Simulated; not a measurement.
How far PBE and r2SCAN part for HfO2, biaxial strain −0.58 %, plane normal [001], relaxed out of plane

Take HfO$_{2}$ in the fluorite structure (space group Fm-3m, No. 225; a = 5.098 Å) as the base. Axes: x, y, z lie along the cube axes.

(Cell as relaxed with PBE.)

Levels (PAW, earlier PAW set): PBE (420 eV, no spin-orbit coupling); r2SCAN (500 eV, no spin-orbit coupling).

Each level relaxes its own structure.

```tsv
base	PBE	r2SCAN
volume per atom	11.04 Å³	10.79 Å³
lattice parameter a	5.098 Å	5.059 Å
band gap	3.75 eV	4.30 eV
```

Now apply this change: compressive biaxial strain of 0.58 % in the plane normal to [001], as in epitaxy on a mismatched substrate; the out-of-plane cell vector and the atoms relax.

```json
[
 {"quantity": "electron mass", "PBE": "1.2 mₑ along k, 0.74 mₑ across (at X)", "r2SCAN": "…"},
 {"quantity": "volume per atom", "PBE": "10.94 Å³", "r2SCAN": "…"},
 {"quantity": "band gap", "PBE": "3.74 eV", "r2SCAN": "…"},
 {"quantity": "pressure (mean of the normal stresses, compression positive)", "PBE": "24.0 kbar", "r2SCAN": "…"}
]
```

Task: What does r2SCAN give?

Result: 
- electron mass, r2SCAN: 1.1 mₑ along k, 0.76 mₑ across (at X)
- volume per atom, r2SCAN: 10.69 Å³
- band gap, r2SCAN: 4.29 eV
- pressure (mean of the normal stresses, compression positive), r2SCAN: 26.3 kbar

PBE's volume per atom lies 0.25 Å³ above r2SCAN's (2.3 %); PBE's band gap lies 0.55 eV below r2SCAN's; PBE's pressure lies 2.3 kbar below r2SCAN's. Neither level is exact; r2SCAN is the comparison here, not a measurement.

Spin-orbit coupling, missing from the scalar runs, can matter with Hf. Effective masses come from finite differences of ±0.01 Å⁻¹. Along k means along the line from Γ to the band edge. No phonon test of stability was made. This is not the structure that HfO2 has at room temperature and ambient pressure.
